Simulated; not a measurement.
Adsorption energy and surface dipole of Cl on the 1x1 (001) surface of tetragonal WSi2 (cut with top plane Si), one in a 2x2 cell, started at the site 'top Si', worked from the runs' numbers; total energies count from the potentials' own zero.

The numbers are results of PBE (plane waves to 420 eV, PAW), not measurements.

Model: 25-atom slab, 6.4 Å thick at the start under the adsorbate (thin: gaps and levels are the slab's own), 5x5x1 mesh, Fermi-Dirac 0.1 eV, dipole correction, 12 atoms held, the rest relaxed; symmetry of the start imposed; no spin, no spin-orbit, no U, no dispersion correction. At the end it is bonded to Si. In PBE it is, or lies within 0.03 eV of, the lowest of the starts that converged.

```tsv
quantity	value
slab with the adsorbate	-94328.653 eV
clean slab, same cell and mesh	-93247.020 eV
reference, ½ Cl2(g)	-1079.444 eV
area of the cell	41.71 Å²
change of the step from the bottom to the top vacuum level	0.520 eV
```

Question: What is the adsorption energy against this reference?

Answer: E(slab + adsorbate) − E(slab) − E(reference) = -2.19 eV, so in this state the adsorbate is more stable than in the reference, at a coverage of 2.40 a nm².

Question: What dipole does adsorption add to the slab along the outward normal (Helmholtz relation, ε₀ = 0.005526 e/(V·Å))?

Answer: p = −ε₀·A·ΔV = -0.120 e·Å = -0.58 D; its negative end points to the vacuum, which raises the vacuum level.
